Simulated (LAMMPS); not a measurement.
Molecular dynamics of a melt made from Cu (fcc), 4000 atoms, at 750 K and 0 GPa, brought to that temperature within a few picoseconds.

Method: classical MD, pair style eam/alloy, file AlCu.eam.alloy; code LAMMPS.

**Question.** After 30 ps at constant pressure, the volume is held fixed for 60 ps. Predict the state found and the first peak of g(r) in this last stretch.

**Answer.** state found: crystallised, with nearly all atoms in solid-like surroundings and some still moving slowly; first peak of g(r): 2.56 Å, height 3.9.

Caution: the melt was still crystallising during the constant-pressure stretch, so the volume then fixed was too large for the solid, and g(r) belongs to a crystal under tension, not at 0 GPa.
